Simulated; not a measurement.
# Short convergence ladders for Re (P6_3/mmc, 2 atoms in the cell)

```
CELL_PARAMETERS angstrom
      1.37310    -2.37828     0.00000
      1.37310     2.37828     0.00000
      0.00000     0.00000     4.43770
ATOMIC_POSITIONS crystal
  Re 0.33333 0.66667 0.25000
  Re 0.66667 0.33333 0.75000
```

Base method: PBE (plane waves, PAW).

Base settings: basis.ecutwfc = 420 eV; kpoints.mp_grid.grid = 14 14 8; hamiltonian.xc = pbe; hamiltonian.pseudopotentials = {kind: paw} (the program's default PAW files); scf.occupations.method = gaussian; scf.occupations.width = 0.1 eV.

Core times come from one kind of shared machine, to one figure; runs under 30 s give none.

**Zone-centre phonons against the cutoff**

In this ladder: phonons.method = dfpt.

The mesh stays at the base's, so the ladder's end is converged at best in this setting alone.

Frequencies are those of the unrelaxed cell, without the LO-TO term of polar crystals.

Only quantities that move along the ladder and can be compared are tabulated.

| basis.ecutwfc | highest zone-centre frequency (cm⁻¹) | core time / last (rough) |
|---|---|---|
| 210 eV | 73.2 | – |
| 250 eV | 154.4 | 0.5 |
| 295 eV | 122.8 | – |
| 355 eV | 122.4 | 0.6 |
| 505 eV | 122.5 | 1 |
| 630 eV | 122.5 | 1 |

Coarsest basis.ecutwfc that holds the highest zone-centre frequency within 10 cm⁻¹ of the last step, with all finer ones: 295 eV; the step before is off by 32 cm⁻¹.

**The force threshold of a relaxation**

On Re (P-3m1, 2 atoms in the cell): one atom moved by 0.15 angstrom.

In this ladder: relax = atoms.

The mesh stays at the base's, so the ladder's end is converged at best in this setting alone.

Only quantities that move along the ladder and can be compared are tabulated.

| relax.f_tol | largest force left (eV/Å) | relaxation steps |
|---|---|---|
| 0.2 eV/Å | 0.0088 | 3 |
| 0.1 eV/Å | 0.0088 | 3 |
| 0.05 eV/Å | 0.0088 | 3 |
| 0.03 eV/Å | 0.0088 | 3 |
| 0.02 eV/Å | 0.0088 | 3 |
| 0.01 eV/Å | 0.0088 | 3 |
| 0.005 eV/Å | 0.0001 | 4 |
| 0.002 eV/Å | 0.0001 | 4 |
| 0.001 eV/Å | 0.0001 | 5 |

Coarsest relax.f_tol that holds the largest force left within 0.005 eV/Å of the last step, with all finer ones: 0.005 eV/Å; the step before is off by 0.0087 eV/Å.

**The q mesh of the phonons**

In this ladder: kpoints.mp_grid.grid = 12 12 12; phonons.method = dfpt.

Only quantities that move along the ladder and can be compared are tabulated.

Thermal sums run over frequencies interpolated from this q mesh.

```csv
phonons.qmesh,zero-point energy (meV/atom),vibrational free energy at 300 K (meV/atom),core time / last (rough)
1 1 1,16.24,-69.53,0.04
2 2 2,26.78,-29.92,0.2
3 3 3,27.41,-28.07,0.7
4 4 4,27.21,-28.71,1
```

Coarsest phonons.qmesh that holds the zero-point energy within 1 meV/atom of the last step, with all finer ones: 2 2 2, at about 0.2 of the last step's time; the step before is off by 11 meV/atom.

Coarsest phonons.qmesh that holds the vibrational free energy at 300 K within 2 meV/atom of the last step, with all finer ones: 2 2 2, at about 0.2 of the last step's time; the step before is off by 41 meV/atom.

On the base run: the starting cell has typed, rounded lattice constants, without a prior relaxation at this level. Its lattice was rescaled by up to half a per cent. Spin polarisation is off. In the base run, with a pressure of about 12 GPa the cell is away from its equilibrium volume at this level.

Keys are those of the program.
